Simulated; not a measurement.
Consider SiSe2 (space group Ibam, No. 72; a = 6.2991 Å, b = 9.3068 Å, c = 5.8559 Å; made of chains).

Structures relaxed with DFT with PBEsol, PAW potentials and a 420 eV plane-wave cutoff, no spin-orbit coupling, earlier PAW set.

Base:

Simulated powder pattern, Cu Kα1, λ = 1.54056 Å (kinematic, ideal powder, no thermal factors, no anomalous dispersion; the 14 strongest lines at most, above 2 %, up to 2θ = 90°):

```csv
2θ (°),I/Imax (%),hkl
16.98,28,(110)
28.27,100,(121)
28.31,12,(200)
30.51,15,(002)
33.69,10,(211)
38.67,7.7,(040)
42.10,19,(202)
48.61,12,(240)
50.03,15,(042)
50.10,9.5,(321)
52.85,17,(123)
54.64,8.0,(312)
58.48,6.0,(242)
63.75,9.5,(161)
```

It is then changed as follows: every Se is replaced by S, then cell and atoms are relaxed.

Task: Predict the new powder pattern.

Result: 
Simulated powder pattern, Cu Kα1, λ = 1.54056 Å (kinematic, ideal powder, no thermal factors, no anomalous dispersion; the 14 strongest lines at most, above 2 %, up to 2θ = 90°):

```csv
2θ (°),I/Imax (%),hkl
17.34,100,(110)
19.11,18,(020)
29.00,92,(121)
32.25,6.2,(002)
34.81,13,(211)
44.02,20,(202)
44.70,6.9,(231)
46.37,12,(132)
49.25,14,(240)
51.30,19,(042)
53.77,8.3,(330)
55.52,12,(123)
56.84,15,(312)
64.31,7.4,(161)
```

The indices refer to each structure's own conventional cell; one index is shown for lines that coincide.

No phonon test of stability was made. No dispersion term is included in the PBEsol runs.
